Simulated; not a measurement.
A set of related cells and their size of the site moment on N.

Cell A: a supercell of 96 sites of SiO2 (rutile, P4₂/mnm) with N on an O site (3 Si at 1.81–1.83 Å); an odd number of electrons, k-point mesh 3×3×2.
```yaml
crystal:
  lattice:
    - [8.47225, 0.00000, 0.00000]
    - [0.00000, 8.47225, 0.00000]
    - [0.00000, 0.00000, 10.76183]
  atoms:
    - { symbol: Si, position: [0.24983, 0.24994, 0.12490] }
    - { symbol: Si, position: [0.99985, 0.99994, 0.99999] }
    - { symbol: O, position: [0.34626, 0.34627, 0.00004] }
    - { symbol: O, position: [0.15319, 0.15342, 0.99999] }
    - { symbol: O, position: [0.09634, 0.40345, 0.12490] }
    - { symbol: O, position: [0.40335, 0.09656, 0.12490] }
    - { symbol: Si, position: [0.24951, 0.24995, 0.37456] }
    - { symbol: Si, position: [0.99985, 0.99994, 0.24980] }
    - { symbol: O, position: [0.34626, 0.34627, 0.24976] }
    - { symbol: O, position: [0.15319, 0.15342, 0.24981] }
    - { symbol: O, position: [0.09649, 0.40358, 0.37478] }
    - { symbol: O, position: [0.40355, 0.09709, 0.37475] }
    - { symbol: Si, position: [0.24961, 0.24929, 0.62490] }
    - { symbol: Si, position: [0.99972, 0.00007, 0.49967] }
    - { symbol: O, position: [0.34637, 0.34609, 0.50009] }
    - { symbol: O, position: [0.15320, 0.15341, 0.49981] }
    - { symbol: O, position: [0.09666, 0.40378, 0.62490] }
    - { symbol: O, position: [0.40341, 0.09662, 0.62490] }
    - { symbol: Si, position: [0.24951, 0.24995, 0.87523] }
    - { symbol: Si, position: [0.99972, 0.00007, 0.75012] }
    - { symbol: O, position: [0.34637, 0.34609, 0.74970] }
    - { symbol: O, position: [0.15320, 0.15341, 0.74999] }
    - { symbol: O, position: [0.09649, 0.40358, 0.87502] }
    - { symbol: O, position: [0.40355, 0.09709, 0.87504] }
    - { symbol: Si, position: [0.24967, 0.75012, 0.12490] }
    - { symbol: Si, position: [0.99979, 0.50001, 0.00001] }
    - { symbol: O, position: [0.34612, 0.84683, 0.00010] }
    - { symbol: O, position: [0.15296, 0.65367, 0.00010] }
    - { symbol: O, position: [0.09624, 0.90355, 0.12490] }
    - { symbol: O, position: [0.40321, 0.59658, 0.12490] }
    - { symbol: Si, position: [0.25017, 0.74962, 0.37458] }
    - { symbol: Si, position: [0.99979, 0.50001, 0.24978] }
    - { symbol: O, position: [0.34612, 0.84683, 0.24969] }
    - { symbol: O, position: [0.15296, 0.65367, 0.24969] }
    - { symbol: O, position: [0.09613, 0.90366, 0.37467] }
    - { symbol: O, position: [0.40353, 0.59626, 0.37321] }
    - { symbol: Si, position: [0.24869, 0.75110, 0.62490] }
    - { symbol: Si, position: [0.99962, 0.49991, 0.49972] }
    - { symbol: O, position: [0.34543, 0.84829, 0.49896] }
    - { symbol: O, position: [0.15150, 0.65436, 0.49896] }
    - { symbol: O, position: [0.09611, 0.90368, 0.62490] }
    - { symbol: N, position: [0.40138, 0.59841, 0.62490] }
    - { symbol: Si, position: [0.25017, 0.74962, 0.87521] }
    - { symbol: Si, position: [0.99962, 0.49991, 0.75008] }
    - { symbol: O, position: [0.34543, 0.84830, 0.75084] }
    - { symbol: O, position: [0.15150, 0.65436, 0.75084] }
    - { symbol: O, position: [0.09613, 0.90366, 0.87513] }
    - { symbol: O, position: [0.40353, 0.59626, 0.87658] }
    - { symbol: Si, position: [0.74988, 0.24990, 0.12490] }
    - { symbol: Si, position: [0.49978, 0.00000, 0.00001] }
    - { symbol: O, position: [0.84650, 0.34632, 0.00000] }
    - { symbol: O, position: [0.65347, 0.15328, 0.00000] }
    - { symbol: O, position: [0.59630, 0.40349, 0.12490] }
    - { symbol: O, position: [0.90332, 0.09647, 0.12490] }
    - { symbol: Si, position: [0.75019, 0.24960, 0.37478] }
    - { symbol: Si, position: [0.49978, 0.00000, 0.24978] }
    - { symbol: O, position: [0.84651, 0.34632, 0.24979] }
    - { symbol: O, position: [0.65347, 0.15328, 0.24979] }
    - { symbol: O, position: [0.59671, 0.40307, 0.37442] }
    - { symbol: O, position: [0.90332, 0.09647, 0.37473] }
    - { symbol: Si, position: [0.74979, 0.25000, 0.62490] }
    - { symbol: Si, position: [0.49988, 0.00016, 0.49972] }
    - { symbol: O, position: [0.84709, 0.34599, 0.49962] }
    - { symbol: O, position: [0.65380, 0.15270, 0.49962] }
    - { symbol: O, position: [0.59881, 0.40097, 0.62490] }
    - { symbol: O, position: [0.90342, 0.09637, 0.62490] }
    - { symbol: Si, position: [0.75018, 0.24961, 0.87502] }
    - { symbol: Si, position: [0.49988, 0.00017, 0.75008] }
    - { symbol: O, position: [0.84709, 0.34599, 0.75018] }
    - { symbol: O, position: [0.65380, 0.15270, 0.75018] }
    - { symbol: O, position: [0.59671, 0.40307, 0.87538] }
    - { symbol: O, position: [0.90332, 0.09647, 0.87506] }
    - { symbol: Si, position: [0.74985, 0.74996, 0.12490] }
    - { symbol: Si, position: [0.49960, 0.50020, 0.00028] }
    - { symbol: O, position: [0.84636, 0.84661, 0.99999] }
    - { symbol: O, position: [0.65352, 0.65353, 0.00004] }
    - { symbol: O, position: [0.59633, 0.90345, 0.12490] }
    - { symbol: O, position: [0.90323, 0.59644, 0.12490] }
    - { symbol: Si, position: [0.74985, 0.75028, 0.37456] }
    - { symbol: Si, position: [0.49960, 0.50019, 0.24952] }
    - { symbol: O, position: [0.84636, 0.84661, 0.24981] }
    - { symbol: O, position: [0.65352, 0.65353, 0.24976] }
    - { symbol: O, position: [0.59621, 0.90329, 0.37478] }
    - { symbol: O, position: [0.90271, 0.59624, 0.37475] }
    - { symbol: Si, position: [0.75051, 0.75019, 0.62490] }
    - { symbol: Si, position: [0.50087, 0.49893, 0.49886] }
    - { symbol: O, position: [0.84637, 0.84659, 0.49981] }
    - { symbol: O, position: [0.65371, 0.65342, 0.50009] }
    - { symbol: O, position: [0.59600, 0.90312, 0.62490] }
    - { symbol: O, position: [0.90317, 0.59638, 0.62490] }
    - { symbol: Si, position: [0.74985, 0.75028, 0.87523] }
    - { symbol: Si, position: [0.50087, 0.49892, 0.75094] }
    - { symbol: O, position: [0.84637, 0.84659, 0.74999] }
    - { symbol: O, position: [0.65371, 0.65342, 0.74970] }
    - { symbol: O, position: [0.59621, 0.90329, 0.87502] }
    - { symbol: O, position: [0.90271, 0.59624, 0.87504] }
```

Cell B: a supercell of 72 sites of TiO2 (rutile, P4₂/mnm) with N on an O site (3 Ti at about 2.01 Å), relaxed to a distorted cell without symmetry, with Ti atoms off their ideal rutile sites throughout; an odd number of electrons, k-point mesh 3×3×3.
```xyz
72
Lattice="9.2866 0.0000 0.0000 0.0000 9.2866 0.0000 0.0000 0.0000 8.8916" Properties=species:S:1:pos:R:3 pbc="T T T"
Ti     2.4028     2.2993    -0.0036
Ti    -0.0439    -0.0324     1.4694
O      3.2189     3.2266     1.4717
O      1.4198     1.4199     1.4706
O      0.8986     3.7436    -0.0075
O      3.7350     0.9136    -0.0137
Ti     2.2264     2.2791     2.9519
Ti     0.0358    -0.0642     4.4204
O      3.2341     3.2377     4.4492
O      1.4118     1.4238     4.4367
O      0.9070     3.7400     2.9527
O      3.7369     0.9124     2.9540
Ti     2.3148     2.4138     5.9240
Ti     0.0410     0.0883     7.4238
O      3.2194     3.2452     7.3943
O      1.4146     1.4291     7.4009
O      0.8954     3.7439     5.9159
O      3.7311     0.9141     5.9233
Ti     2.3064     6.9636     0.0512
Ti     0.0583     4.6366     1.5075
O      3.2152     7.8714     1.4749
O      1.4025     6.0589     1.4701
O      0.9050     8.3841    -0.0146
O      3.7376     5.5535     0.0043
Ti     2.4288     6.9599     3.0004
Ti    -0.0639     4.7321     4.4676
O      3.2252     7.8833     4.4380
O      1.3950     6.0697     4.4328
O      0.8995     8.3845     2.9571
O      3.7326     5.5505     2.9386
Ti     2.2476     6.9335     5.9716
Ti    -0.0316     4.5659     7.4357
O      3.2200     7.8752     7.3968
O      1.4027     6.0563     7.4052
O      0.8821     8.4053     5.9181
N      3.7175     5.5587     5.8988
Ti     6.9086     2.3543    -0.0009
Ti     4.7246     0.0166     1.5019
O      7.8815     3.2164     1.4710
O      6.0654     1.3966     1.4714
O      5.5569     3.7174     0.0197
O      8.3879     0.9008    -0.0030
Ti     7.0558     2.3499     2.9712
Ti     4.5718     0.0787     4.4688
O      7.8690     3.2269     4.4365
O      6.0558     1.4178     4.4339
O      5.5634     3.7245     2.9125
O      8.3821     0.9026     2.9501
Ti     6.9629     2.2146     5.9292
Ti     4.6164    -0.0790     7.4258
O      7.8722     3.2192     7.4058
O      6.0634     1.4078     7.4086
O      5.5679     3.7190     5.9414
O      8.3729     0.9079     5.9207
Ti     7.0343     6.9379     0.0251
Ti     4.5909     4.6174     1.5126
O      7.8672     7.8656     1.4704
O      6.0583     6.0647     1.4683
O      5.5347     8.3780    -0.0080
O      8.3652     5.5472    -0.0158
Ti     6.8570     6.9228     2.9811
Ti     4.7201     4.5278     4.4861
O      7.8589     7.8677     4.4320
O      6.0393     6.0519     4.4469
O      5.5418     8.3730     2.9522
O      8.3671     5.5431     2.9531
Ti     6.9864     7.0665     5.9414
Ti     4.7023     4.7200     7.4343
O      7.8590     7.8728     7.4047
O      6.0386     6.0686     7.3870
O      5.5445     8.3912     5.9184
O      8.3676     5.5562     5.9230
```

Cell C: a supercell of 72 sites of SnO2 (rutile, P4₂/mnm) with N on an O site (3 Sn at about 2.12 Å); an odd number of electrons, k-point mesh 3×3×3.
```yaml
crystal:
  lattice:
    - [9.65426, 0.00000, 0.00000]
    - [0.00000, 9.65426, 0.00000]
    - [0.00000, 0.00000, 9.71481]
  atoms:
    - { symbol: Sn, position: [0.24978, 0.24986, 0.16635] }
    - { symbol: Sn, position: [0.00039, 0.99940, 0.99986] }
    - { symbol: O, position: [0.40363, 0.09731, 0.16639] }
    - { symbol: O, position: [0.09691, 0.40340, 0.16638] }
    - { symbol: O, position: [0.34663, 0.34653, 0.99986] }
    - { symbol: O, position: [0.15324, 0.15309, 0.99986] }
    - { symbol: Sn, position: [0.24939, 0.24865, 0.49986] }
    - { symbol: Sn, position: [0.99920, 0.00059, 0.33246] }
    - { symbol: O, position: [0.40336, 0.09638, 0.49986] }
    - { symbol: O, position: [0.09798, 0.40416, 0.49985] }
    - { symbol: O, position: [0.34651, 0.34557, 0.33355] }
    - { symbol: O, position: [0.15263, 0.15309, 0.33296] }
    - { symbol: Sn, position: [0.24978, 0.24988, 0.83336] }
    - { symbol: Sn, position: [0.99920, 0.00059, 0.66726] }
    - { symbol: O, position: [0.40364, 0.09732, 0.83332] }
    - { symbol: O, position: [0.09691, 0.40340, 0.83334] }
    - { symbol: O, position: [0.34650, 0.34558, 0.66615] }
    - { symbol: O, position: [0.15263, 0.15311, 0.66676] }
    - { symbol: Sn, position: [0.25009, 0.74971, 0.16634] }
    - { symbol: Sn, position: [0.99981, 0.50002, 0.99986] }
    - { symbol: O, position: [0.40333, 0.59649, 0.16549] }
    - { symbol: O, position: [0.09649, 0.90328, 0.16655] }
    - { symbol: O, position: [0.34618, 0.84716, 0.99986] }
    - { symbol: O, position: [0.15267, 0.65358, 0.99986] }
    - { symbol: Sn, position: [0.24616, 0.75364, 0.49986] }
    - { symbol: Sn, position: [0.99981, 0.49982, 0.33295] }
    - { symbol: N, position: [0.40162, 0.59819, 0.49985] }
    - { symbol: O, position: [0.09499, 0.90480, 0.49987] }
    - { symbol: O, position: [0.34513, 0.84887, 0.33230] }
    - { symbol: O, position: [0.15098, 0.65464, 0.33230] }
    - { symbol: Sn, position: [0.25008, 0.74971, 0.83337] }
    - { symbol: Sn, position: [0.99980, 0.49982, 0.66677] }
    - { symbol: O, position: [0.40333, 0.59649, 0.83421] }
    - { symbol: O, position: [0.09648, 0.90326, 0.83316] }
    - { symbol: O, position: [0.34514, 0.84885, 0.66743] }
    - { symbol: O, position: [0.15099, 0.65462, 0.66741] }
    - { symbol: Sn, position: [0.75032, 0.24948, 0.16636] }
    - { symbol: Sn, position: [0.49977, 0.00000, 0.99986] }
    - { symbol: O, position: [0.90322, 0.09658, 0.16584] }
    - { symbol: O, position: [0.59706, 0.40273, 0.16577] }
    - { symbol: O, position: [0.84687, 0.34640, 0.99986] }
    - { symbol: O, position: [0.65341, 0.15292, 0.99986] }
    - { symbol: Sn, position: [0.75046, 0.24933, 0.49986] }
    - { symbol: Sn, position: [0.49998, 0.00000, 0.33295] }
    - { symbol: O, position: [0.90315, 0.09669, 0.49986] }
    - { symbol: O, position: [0.59894, 0.40088, 0.49986] }
    - { symbol: O, position: [0.84755, 0.34585, 0.33282] }
    - { symbol: O, position: [0.65395, 0.15223, 0.33282] }
    - { symbol: Sn, position: [0.75032, 0.24949, 0.83336] }
    - { symbol: Sn, position: [0.49998, 0.99999, 0.66677] }
    - { symbol: O, position: [0.90323, 0.09657, 0.83388] }
    - { symbol: O, position: [0.59706, 0.40273, 0.83393] }
    - { symbol: O, position: [0.84757, 0.34585, 0.66690] }
    - { symbol: O, position: [0.65397, 0.15223, 0.66690] }
    - { symbol: Sn, position: [0.74993, 0.75002, 0.16636] }
    - { symbol: Sn, position: [0.49934, 0.50046, 0.99985] }
    - { symbol: O, position: [0.90250, 0.59617, 0.16639] }
    - { symbol: O, position: [0.59638, 0.90288, 0.16638] }
    - { symbol: O, position: [0.84668, 0.84658, 0.99986] }
    - { symbol: O, position: [0.65329, 0.65315, 0.99986] }
    - { symbol: Sn, position: [0.75114, 0.75040, 0.49986] }
    - { symbol: Sn, position: [0.50159, 0.49820, 0.33168] }
    - { symbol: O, position: [0.90345, 0.59647, 0.49986] }
    - { symbol: O, position: [0.59562, 0.90181, 0.49986] }
    - { symbol: O, position: [0.84669, 0.84720, 0.33297] }
    - { symbol: O, position: [0.65424, 0.65329, 0.33355] }
    - { symbol: Sn, position: [0.74993, 0.75002, 0.83336] }
    - { symbol: Sn, position: [0.50159, 0.49821, 0.66802] }
    - { symbol: O, position: [0.90251, 0.59618, 0.83332] }
    - { symbol: O, position: [0.59636, 0.90287, 0.83334] }
    - { symbol: O, position: [0.84667, 0.84721, 0.66676] }
    - { symbol: O, position: [0.65424, 0.65328, 0.66616] }
```

Plane-wave PAW calculations with the program, its default PAW set, cutoff 420 eV, 500 eV for r2SCAN. The structures are at rest with PBE, within the held lattices; other levels are single points on them. Neutral cells; Fermi-Dirac smearing of at most 0.05 eV in the solids, energies taken to zero width. The lattices are those relaxed with PBE, so at other levels the solids can be strained, which adds to the spread. Larger cells are relaxed from a start prepared with the learned potential CHGNet, on a coarser mesh till forces fall under 0.03 eV/Å, which some starts already meet. Cells are local rest points, mostly with their start's symmetry. The runs are scalar-relativistic, without spin-orbit coupling. Spin states are those reached from the starting moments, not proven ground states. Values are for these cell sizes. A dispersion term ran beside these levels; it doesn't touch the electrons. Spin density integrated in a sphere around each atom; mean over the atoms, with the range where they differ.

Problem. Predict the size of the site moment on N (μB) of each cell with r2SCAN.

Solution. 
| cell | r2SCAN |
|---|---|
| A | 0.59 |
| B | 0.62 |
| C | 0.74 |

With r2SCAN the value is lowest for A and highest for C.

Problem. How do the other levels compare?

Solution. 
```json
[
 {"cell": "A", "PBE": "0.54"},
 {"cell": "B", "PBE": "0.54"},
 {"cell": "C", "PBE": "0.69"}
]
```

With PBE the value is lowest for A and B and highest for C.
